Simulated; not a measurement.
Starting structure for the (001) surface of zinc-blende InSb, α2(2x4): one Sb dimer on top, one in the trench (bottom of the slab: anion dimers, one H a dimer).

```xyz
68
Lattice="9.3868 0.0000 0.0000 0.0000 18.7737 0.0000 0.0000 0.0000 30.5000" Properties=species:S:1:pos:R:3 pbc="T T T"
Sb     0.0000     0.8872     9.7682
Sb     0.0000     3.8062     9.7682
Sb     0.0000    10.2741     9.7682
Sb     0.0000    13.1931     9.7682
Sb     4.6934     0.8872     9.7682
Sb     4.6934     3.8062     9.7682
Sb     4.6934    10.2741     9.7682
Sb     4.6934    13.1931     9.7682
In     2.3467     0.0000    11.1929
In     2.3467     4.6934    11.1929
In     2.3467     9.3868    11.1929
In     2.3467    14.0803    11.1929
In     7.0401     0.0000    11.1929
In     7.0401     4.6934    11.1929
In     7.0401     9.3868    11.1929
In     7.0401    14.0803    11.1929
Sb     2.3467     2.3467    12.8523
Sb     2.3467     7.0401    12.8523
Sb     2.3467    11.7336    12.8523
Sb     2.3467    16.4270    12.8523
Sb     7.0401     2.3467    12.8523
Sb     7.0401     7.0401    12.8523
Sb     7.0401    11.7336    12.8523
Sb     7.0401    16.4270    12.8523
In     0.0000     2.3467    14.5117
In     0.0000     7.0401    14.5117
In     0.0000    11.7336    14.5117
In     0.0000    16.4270    14.5117
In     4.6934     2.3467    14.5117
In     4.6934     7.0401    14.5117
In     4.6934    11.7336    14.5117
In     4.6934    16.4270    14.5117
Sb     0.0000     0.0000    16.1711
Sb     0.0000     4.6934    16.1711
Sb     0.0000     9.3868    16.1711
Sb     0.0000    14.0803    16.1711
Sb     4.6934     0.0000    16.1711
Sb     4.6934     4.6934    16.1711
Sb     4.6934     9.3868    16.1711
Sb     4.6934    14.0803    16.1711
In     2.3467     0.0000    17.8304
In     2.3467     4.6934    17.8304
In     2.3467     9.3868    17.8304
In     2.3467    14.0803    17.8304
In     7.0401     0.0000    17.8304
In     7.0401     4.6934    17.8304
In     7.0401     9.3868    17.8304
In     7.0401    14.0803    17.8304
Sb     2.3467     2.3467    19.4898
Sb     2.3467     7.0401    19.4898
Sb     3.2339    11.7336    19.4898
Sb     2.3467    16.4270    19.4898
Sb     7.0401     2.3467    19.4898
Sb     7.0401     7.0401    19.4898
Sb     6.1529    11.7336    19.4898
Sb     7.0401    16.4270    19.4898
In     0.0000     2.7675    21.1492
In     0.0000     5.7779    20.6799
In     0.0000    16.4270    21.1492
In     4.6934     2.7675    21.1492
In     4.6934     5.7779    20.6799
In     4.6934    16.4270    21.1492
Sb     0.8872     0.0000    22.3862
Sb     3.8062     0.0000    22.3862
H      0.0000     0.2712     8.1138
H      0.0000     9.6581     8.1138
H      4.6934     0.2712     8.1138
H      4.6934     9.6581     8.1138
```

Calculation: PBE (plane waves to 420 eV, PAW).

Set-up: 68 atoms, 14.3 Å thick at the start with caps and adatoms; mesh 3x2x1; 0.025 eV smearing; dipole correction on; 16 atoms held, the rest relaxed; no symmetry held; no spin, no spin-orbit, no U. Held atoms (counted from 1): 17, 18, 19, 20, 21, 22, 23, 24, 25, 26, 27, 28, 29, 30, 31, 32.

Question: Which atoms move most when this structure relaxes, how far, and what energy is gained?

Answer: the energy falls by 3.52 eV. It is one candidate, not shown to be the stable structure of the face. Moves over a fifth of the largest (Å, atoms counted from 1):

```tsv
atom	Δx	Δy	Δz
In59	0.16	1.03	-0.33
In62	-0.16	1.04	-0.31
Sb64	-0.01	0.61	0.46
Sb63	0.00	0.60	0.45
Sb49	0.00	0.09	-0.45
Sb2	0.00	0.17	-0.35
Sb4	0.00	0.18	-0.35
Sb8	0.00	0.18	-0.33
Sb6	0.00	0.17	-0.33
In57	0.17	-0.15	-0.28
In60	-0.17	-0.15	-0.26
In44	0.10	-0.32	-0.03
H68	-0.01	0.31	0.07
H66	0.01	0.31	0.05
H67	-0.01	0.30	0.06
H65	0.01	0.30	0.05
In42	0.00	0.23	-0.18
In48	-0.09	-0.21	0.13
In58	0.03	-0.21	-0.10
In61	-0.03	-0.22	-0.09
Sb55	0.00	-0.04	0.22
Sb56	-0.01	0.05	0.21
```

Path of the relaxation:

```json
[
 {"step": "1", "E − E_final (eV)": "3.518"},
 {"step": "2", "E − E_final (eV)": "2.007"},
 {"step": "3", "E − E_final (eV)": "1.163"},
 {"step": "4", "E − E_final (eV)": "0.642"},
 {"step": "6", "E − E_final (eV)": "0.094"},
 {"step": "7", "E − E_final (eV)": "0.011"},
 {"step": "8", "E − E_final (eV)": "0.001"},
 {"step": "9", "E − E_final (eV)": "0.000"}
]
```
